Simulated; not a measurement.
System: interstitial Li in zinc-blende ZnTe (charge state +1). Method: PBE, PAW (plane waves to 420 eV).

Settings: 64 host sites, the relaxed PBE lattice, one k-point at (0.250, 0.250, 0.250), smearing 0.01 eV, spin-restricted, no image-charge correction. Energies are static. Spin-orbit coupling is left out. The charge state is imposed; whether it is stable for some Fermi level was not computed. Sites that were not tried may lie lower.

Barriers: single points on a 2×2×2 k-point mesh shifted by half a step at the bands' geometries.

The step: one Li atom jumps by itself. Atoms about the jump, Cartesian Å from the middle of the jump, before and after:

```tsv
atom	x0	y0	z0	x1	y1	z1
Li1	-0.76	-0.76	-0.76	0.76	0.76	0.76
Te2	-0.77	2.31	-0.77	-0.80	2.35	-0.80
Te3	-0.77	-0.77	2.31	-0.80	-0.80	2.35
Te4	2.31	-0.77	-0.77	2.35	-0.80	-0.80
Zn5	0.85	-2.40	0.84	0.77	-2.37	0.77
Zn6	-2.40	0.84	0.84	-2.37	0.77	0.77
Zn7	0.85	0.84	-2.39	0.77	0.77	-2.37
```

Q: Give the saddle-point geometry and the barrier.

A: 
| atom | x | y | z |
|---|---|---|---|
| Li1 | 0.06 | 0.07 | 0.06 |
| Te2 | -0.80 | 2.39 | -0.80 |
| Te3 | -0.80 | -0.79 | 2.38 |
| Te4 | 2.38 | -0.80 | -0.80 |
| Zn5 | 0.83 | -2.43 | 0.83 |
| Zn6 | -2.44 | 0.83 | 0.83 |
| Zn7 | 0.83 | 0.83 | -2.44 |
It lies 0.30 eV above the start and 0.28 eV above the end. The saddle point's order was not checked, and it lies on a symmetry element of the cell, where a band can be held.
